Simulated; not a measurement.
KMgF3, response to strain

Consider KMgF3 in the cubic perovskite structure (space group Pm-3m, No. 221; a = 4.054 Å). Axes: x, y, z lie along the cube axes.

Strains are applied to the cell and any free atomic positions relax.

Level of theory: PBE, without spin-orbit coupling.

Notes on the quantities. energy relative to the base: free energy F.

```csv
uniaxial strain ε_zz (%),energy relative to the base (meV/atom)
0,0.0
0.6,0.2
1.2,0.7
1.8,1.5
2.4,?
3,4.1
```

Problem. Fit ΔE = Aε² + Bε³ (ε in %) to the rows shown and predict the withheld row.

Solution. Least squares on the printed values gives A = 0.488 and B = -0.011 meV/atom (largest residual 0.0 meV/atom); this predicts 2.7 meV/atom, and the run gives 2.7 meV/atom, in agreement.

No phonon test of stability was made.
